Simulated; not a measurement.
# A computed series for SnS: pressure series

Take SnS in the GeS type structure (space group Pnma, No. 62; a = 11.155 Å, b = 4.000 Å, c = 4.261 Å) as the base.

Cell and atoms are relaxed at each pressure.

Calculations: PBE-D3(BJ) (PAW; 420 eV plane waves; without spin-orbit coupling).

Computed cases, in order: pressure −2 GPa; pressure −1 GPa; 0 GPa (base); pressure 2.1 GPa; pressure 4.5 GPa; pressure 9 GPa; pressure 15 GPa; pressure 22.5 GPa; pressure 30 GPa.

Question: Between which two neighbouring cases does the band gap open or close?

Answer: Between pressure 4.5 GPa (0.13 eV) and pressure 9 GPa (zero). The whole series: pressure −2 GPa: 1.39 eV; pressure −1 GPa: 0.81 eV; 0 GPa (base): 0.70 eV; pressure 2.1 GPa: 0.45 eV; pressure 4.5 GPa: 0.13 eV; pressure 9 GPa: zero; pressure 15 GPa: zero; pressure 22.5 GPa: zero; pressure 30 GPa: zero.

The mesh was chosen for an insulator and is coarse for the gapless case. Load acts through the strain it causes; cell and atoms are relaxed under it. Stability against distortions was not tested. No other phases were tried under pressure. The final runs are not spin-polarised. Between 9 GPa and 15 GPa the structure passes smoothly from Pnma into the more symmetric Cmcm form (No. 63), which it keeps up to 30 GPa. Between −1 GPa and −2 GPa the cell swells abruptly, mostly along a (11.27 to 12.12 Å) and c (4.34 to 4.69 Å), and the gap at −2 GPa belongs to this stretched cell. The D3 term's C6 switches between coordination references near this geometry, which can add small steps to energies. A zero or small gap of SnS under pressure 4.5 GPa, SnS under pressure 9 GPa, SnS under pressure 15 GPa and SnS under pressure 22.5 GPa can be the functional's error rather than a property of the material.
